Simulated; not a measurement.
A periodic model of liquid or glassy (it is in mid-quench) Pd₃₈P₁₀: The frame is taken from the quench, at a set temperature of 1015 K (mean kinetic temperature of the ramp that ends there 1119 K), run with the CHGNet potential and a short-range wall. The volume is set by the preparation, not predicted. It is a model cell: composition and starting density were chosen by hand, and all elements were melted together. Levels lie close to the Fermi energy in this frame, and no moments were tried. The stretch lasted under a few ps.

```
Pd19P5
1.0
    8.97682     0.00000     0.00000
    0.00000     8.97682     0.00000
    0.00000     0.00000     8.97682
Pd P
38 10
Direct
  0.14440   0.65750   0.75087
  0.95873   0.90890   0.66465
  0.09287   0.42746   0.04631
  0.69481   0.01695   0.78367
  0.45786   0.58398   0.57728
  0.07812   0.36212   0.68690
  0.42805   0.82948   0.81838
  0.95659   0.97172   0.95680
  0.59638   0.38979   0.09656
  0.69237   0.08801   0.15559
  0.55170   0.02834   0.48087
  0.10512   0.11203   0.50364
  0.53705   0.79539   0.29699
  0.86424   0.25669   0.52439
  0.03202   0.66904   0.48223
  0.34709   0.25462   0.53635
  0.94217   0.75392   0.20857
  0.88605   0.54492   0.89965
  0.18878   0.10626   0.82588
  0.62720   0.31175   0.75046
  0.33095   0.99233   0.30265
  0.61403   0.28153   0.35867
  0.29355   0.87811   0.57110
  0.23551   0.87556   0.03407
  0.42895   0.63481   0.03751
  0.80542   0.98224   0.40623
  0.61436   0.58874   0.82127
  0.82771   0.50816   0.63610
  0.46115   0.15697   0.98248
  0.04601   0.12788   0.20057
  0.73684   0.57574   0.34834
  0.32999   0.28341   0.24966
  0.22629   0.62710   0.24257
  0.70444   0.79900   0.01790
  0.68645   0.77837   0.59562
  0.85314   0.24706   0.96809
  0.35903   0.39599   0.83199
  0.07594   0.39660   0.34332
  0.80852   0.74945   0.79597
  0.47411   0.89947   0.06715
  0.21187   0.50589   0.53332
  0.44098   0.11210   0.70285
  0.82126   0.31898   0.23372
  0.22667   0.24531   0.01806
  0.47119   0.51488   0.28138
  0.89712   0.15737   0.73646
  0.07185   0.88771   0.39955
  0.07391   0.70759   0.00132
```

Method: PBE, scalar-relativistic without spin-orbit coupling (plane waves to 420 eV, PAW). Sampling: one k-point at (1/4, 1/4, 1/4); Fermi-Dirac width 0.1 eV; no spin polarisation. One k-point is coarse where levels lie close to the Fermi energy, as here: forces can move by some tenths of an eV/Å on a denser mesh.

Task: What static pressure (without the ions' kinetic part) does the frame have on this sampling and cutoff?

Result: 10.66 GPa

Task: List the forces that the calculation returns.

Result: 
```tsv
atom	Fx	Fy	Fz
Pd1	0.83	0.36	1.40
Pd2	0.82	-0.32	0.07
Pd3	-0.47	1.88	0.41
Pd4	-1.25	-0.01	0.43
Pd5	-1.05	-0.77	-1.33
Pd6	0.47	0.02	1.60
Pd7	0.85	0.62	-1.08
Pd8	-0.19	-1.23	0.49
Pd9	0.96	1.35	-1.67
Pd10	-0.08	-1.58	-0.20
Pd11	-1.41	0.34	1.98
Pd12	0.29	-0.55	-0.59
Pd13	0.64	-1.19	-0.32
Pd14	-2.11	-0.12	-2.18
Pd15	-1.67	-0.90	-0.10
Pd16	0.16	2.13	0.05
Pd17	-0.40	0.57	-0.08
Pd18	0.83	-0.18	2.23
Pd19	0.22	-0.79	-1.86
Pd20	0.38	-1.27	-0.61
Pd21	-1.79	0.20	-1.33
Pd22	-1.09	0.66	2.53
Pd23	-0.35	-0.21	-0.17
Pd24	-0.95	2.09	0.48
Pd25	-0.09	-0.56	0.64
Pd26	2.91	-0.91	-0.93
Pd27	-1.58	-0.36	0.45
Pd28	-0.59	1.12	-1.94
Pd29	-0.02	-1.59	-0.62
Pd30	0.01	-0.09	-0.31
Pd31	-0.13	-0.90	-0.33
Pd32	0.47	0.50	-1.29
Pd33	0.50	0.72	0.63
Pd34	0.10	0.35	1.10
Pd35	-1.09	0.02	-2.09
Pd36	0.02	0.89	0.05
Pd37	-1.20	0.62	0.14
Pd38	-1.67	-0.32	1.08
P39	0.65	1.20	0.07
P40	1.80	0.66	1.26
P41	1.83	-0.28	0.36
P42	1.23	-1.21	1.27
P43	1.50	0.08	-0.42
P44	1.23	-1.43	0.69
P45	0.27	0.71	0.42
P46	0.71	-0.62	1.16
P47	0.57	2.19	-1.05
P48	-1.08	-1.90	-0.49
```
(forces in eV/Å)
